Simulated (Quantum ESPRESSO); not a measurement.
Output of a Quantum ESPRESSO run (abridged):

```
     G-vector sticks info
     --------------------
     sticks:   dense  smooth     PW     G-vecs:    dense   smooth      PW
     Sum        1605     793    241                48489    17071    2777

     bravais-lattice index     =            0
     lattice parameter (alat)  =       7.9419  a.u.
     unit-cell volume          =     500.9212 (a.u.)^3
     number of atoms/cell      =            4
     number of atomic types    =            2
     number of electrons       =        59.00
     number of Kohn-Sham states=           36
     kinetic-energy cutoff     =      40.0000  Ry
     charge density cutoff     =     320.0000  Ry
     scf convergence threshold =      1.0E-09
     mixing beta               =       0.7000
     number of iterations used =            8  plain     mixing
     Exchange-correlation= SLA  PW   PSX  PSC
                           (   1   4  10   8   0   0   0)

     crystal axes: (cart. coord. in units of alat)
               a(1) = (   1.000000   0.000000   0.000000 )
               a(2) = (   0.000000   1.000000   0.000000 )
               a(3) = (   0.000000   0.000000   1.000000 )

     reciprocal axes: (cart. coord. in units 2 pi/alat)
               b(1) = (  1.000000  0.000000  0.000000 )
               b(2) = (  0.000000  1.000000  0.000000 )
               b(3) = (  0.000000  0.000000  1.000000 )

     ./la_pbesol_v1.uspp.F.UPF
     Pseudo is Ultrasoft + core correction, Zval = 11.0
     Using radial grid of  995 points,  8 beta functions with:
     Q(r) pseudized with  8 coefficients,  rinner =    1.700   1.700   1.700
                                                       1.700   1.700   1.700
                                                       1.700

     ./pd_pbesol_v1.4.uspp.F.UPF
     Pseudo is Ultrasoft + core correction, Zval = 16.0
     Using radial grid of  887 points,  6 beta functions with:
     Q(r) pseudized with  8 coefficients,  rinner =    1.130   1.130   1.130
                                                       1.130   1.130

     atomic species   valence    mass     pseudopotential
     La               11.00   138.90550     La( 1.00)
     Pd               16.00   106.42000     Pd( 1.00)

     No symmetry found

   Cartesian axes

     site n.     atom                  positions (alat units)
         1        La     tau(   1) = (  -0.0081160  -0.0019300   0.0064400  )
         2        Pd     tau(   2) = (   0.5023210   0.0011590   0.4964940  )
         3        Pd     tau(   3) = (   0.0037620   0.5004770   0.5020110  )
         4        Pd     tau(   4) = (   0.5020330   0.5002940  -0.0049460  )

     number of k points=    63  Marzari-Vanderbilt smearing, width (Ry)=  0.0073
                       cart. coord. in units 2pi/alat
        k(    1) = (   0.0000000   0.0000000   0.0000000), wk =   0.0160000
        k(    2) = (   0.0000000   0.0000000   0.2000000), wk =   0.0320000
        k(    3) = (   0.0000000   0.0000000   0.4000000), wk =   0.0320000
   [... 60 lines left out ...]

     Dense  grid:    48489 G-vectors     FFT dimensions: (  45,  45,  45)

     Smooth grid:    17071 G-vectors     FFT dimensions: (  32,  32,  32)

     Initial potential from superposition of free atoms

     starting charge      57.4706, renormalised to      59.0000

     negative rho (up, down):  3.013E-01 0.000E+00

     Self-consistent Calculation

     iteration #  1     ecut=    40.00 Ry     beta= 0.70
     Davidson diagonalization with overlap
     ethr =  1.00E-02,  avg # of iterations =  2.0

     negative rho (up, down):  2.153E-01 0.000E+00

     total energy              =    -666.02149259 Ry
     estimated scf accuracy    <      39.89103338 Ry

     iteration #  2     ecut=    40.00 Ry     beta= 0.70
     Davidson diagonalization with overlap
     ethr =  1.00E-02,  avg # of iterations =  7.3

     negative rho (up, down):  2.267E-01 0.000E+00

     total energy              =    -693.68248323 Ry
     estimated scf accuracy    <     102.19849340 Ry

     iteration #  3     ecut=    40.00 Ry     beta= 0.70
     Davidson diagonalization with overlap
     ethr =  1.00E-02,  avg # of iterations =  5.0

     negative rho (up, down):  2.280E-01 0.000E+00

     total energy              =    -699.43164265 Ry
     estimated scf accuracy    <      11.53159963 Ry

   [... 18 blocks of this kind left out ...]

     iteration # 22     ecut=    40.00 Ry     beta= 0.70
     Davidson diagonalization with overlap
     ethr =  1.79E-11,  avg # of iterations =  4.5

     negative rho (up, down):  2.773E-01 0.000E+00

     total energy              =    -698.33784936 Ry
     estimated scf accuracy    <          4.8E-09 Ry

     iteration # 23     ecut=    40.00 Ry     beta= 0.70
     Davidson diagonalization with overlap
     ethr =  8.19E-12,  avg # of iterations =  2.7

     negative rho (up, down):  2.773E-01 0.000E+00

     End of self-consistent calculation

          k = 0.0000 0.0000 0.0000 (  2103 PWs)   bands (ev):

   -33.2756 -33.2736 -33.2731 -33.2406 -33.2390 -33.2381 -33.0405 -33.0388
   -33.0377 -15.1800   1.0969   1.0993   1.0995  10.9327  11.7019  11.7022
    12.2774  12.2794  12.2806  12.5167  14.1077  14.1088  14.1126  15.2988
    15.3020  15.6927  16.1491  16.1507  16.1514  19.2588  19.2746  19.2791
    19.6977  19.6996  19.7078  19.8327

          k = 0.0000 0.0000 0.2000 (  2120 PWs)   bands (ev):

   -33.2712 -33.2690 -33.2685 -33.2421 -33.2401 -33.2394 -33.0448 -33.0431
   -33.0403 -15.1685   0.9158   1.0801   1.0814  11.4203  11.9899  12.0713
    12.4176  12.5686  12.5713  12.7646  13.9159  14.2564  14.2608  15.1198
    15.2714  15.4790  15.5702  15.5726  16.1509  17.7943  19.2378  19.2490
    19.4907  19.7632  19.7689  19.8290

   [... 61 blocks of this kind left out ...]

     the Fermi energy is    16.2424 ev

!    total energy              =    -698.33784936 Ry
     estimated scf accuracy    <          2.8E-10 Ry
     smearing contrib. (-TS)   =       0.00006725 Ry
     internal energy E=F+TS    =    -698.33791661 Ry

     The total energy is F=E-TS. E is the sum of the following terms:
     one-electron contribution =    -185.71802077 Ry
     hartree contribution      =     137.60386030 Ry
     xc contribution           =    -142.55110434 Ry
     ewald contribution        =    -507.67265180 Ry

     convergence has been achieved in  23 iterations

     negative rho (up, down):  2.773E-01 0.000E+00

     Forces acting on atoms (cartesian axes, Ry/au):

     atom    1 type  1   force =     0.00914539    0.00204056   -0.00633098
     atom    2 type  2   force =    -0.00436729   -0.00037591    0.00448484
     atom    3 type  2   force =    -0.00068470   -0.00090947   -0.00030573
     atom    4 type  2   force =    -0.00409340   -0.00075518    0.00215187

     Total force =     0.013804     Total SCF correction =     0.000033

     negative rho (up, down):  2.773E-01 0.000E+00
          total   stress  (Ry/bohr**3)                   (kbar)     P=      -40.83
  -0.00027656   0.00000005  -0.00000071          -40.68        0.01       -0.10
   0.00000005  -0.00027909   0.00000022            0.01      -41.06        0.03
  -0.00000071   0.00000022  -0.00027698           -0.10        0.03      -40.75

   JOB DONE.
```

Task: Reconstruct the input of this run.

Result: Other spellings and defaults could give the same log, and not every line can be read from it. The input that was run (DFT, PBEsol, plane waves, GBRV 1.5 ultrasoft (PBESOL) pseudopotentials):

```fortran
&CONTROL
    calculation = 'scf'
    prefix = 'scf'
    outdir = './tmp'
    pseudo_dir = './'
    tprnfor = .true.
    tstress = .true.
/
&SYSTEM
    ibrav = 0
    nat = 4
    ntyp = 2
    ecutwfc = 40
    ecutrho = 320
    occupations = 'smearing'
    smearing = 'marzari-vanderbilt'
    degauss = 0.0073499
/
&ELECTRONS
    conv_thr = 1.0d-9
    mixing_beta = 0.7
/
ATOMIC_SPECIES
La   138.9055  la_pbesol_v1.uspp.F.UPF
Pd   106.4200  pd_pbesol_v1.4.uspp.F.UPF
ATOMIC_POSITIONS {crystal}
La   -0.0081160000   -0.0019300000    0.0064400000
Pd    0.5023210000    0.0011590000    0.4964940000
Pd    0.0037620000    0.5004770000    0.5020110000
Pd    0.5020330000    0.5002940000   -0.0049460000
K_POINTS {automatic}
5 5 5  0 0 0
CELL_PARAMETERS {angstrom}
   4.2026600000     0.0000000000     0.0000000000
   0.0000000000     4.2026600000     0.0000000000
   0.0000000000     0.0000000000     4.2026600000
```

The starting cell comes from a database of computed structures (which also holds hypothetical and non-ambient phases and stackings), without a prior relaxation at this level. Its atoms were displaced at random from the sites of space group no. 221. Spin polarisation is off. With a pressure of about -4 GPa the cell is away from its equilibrium volume at this level.
